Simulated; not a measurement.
**How the band gap of cubic perovskite CsPbF₃ moves with the method**

No measured value is used here.

```
level (code)              value (eV)
---------------------  -------------
LDA+SOC       1.46 (direct)
BLYP                    [?]
HSE06+SOC     2.60 (direct)
Hartree–Fock           9.91
G0W0@HSE06      5.32 ± 0.04
G0W0@PBEsol             [?]
```

Some entries are withheld; supply them.


- BLYP, value (eV): 2.81
- G0W0@PBEsol, value (eV): 4.72 ± 0.02

Computed values are for a static lattice. Spin–orbit coupling is included only where a level's name says +SOC; with heavier elements it mostly lowers gaps and can invert bands.  A ± on a computed value is a rough bar: the spread of its extrapolation, a floor set from checks against published values, or a statistical error. G0W0@HSE06, G0W0@PBEsol: filled d or f shells below the valence bands can shift G0W0 gaps through exchange with them, which wasn't tested here. G0W0@HSE06: GW on a hybrid start was not checked against another program. Density-functional and Hartree–Fock values are at a fixed cell (a = 4.80 Å), not relaxed at each level and not confirmed as the measured one; G0W0@HSE06 and G0W0@PBEsol are at the measured cell (a = 4.775 Å). Cutoffs and k meshes differ between the levels. The program's density-functional and Hartree–Fock values are scalar-relativistic unless marked +SOC, with PAW data made under PBE.
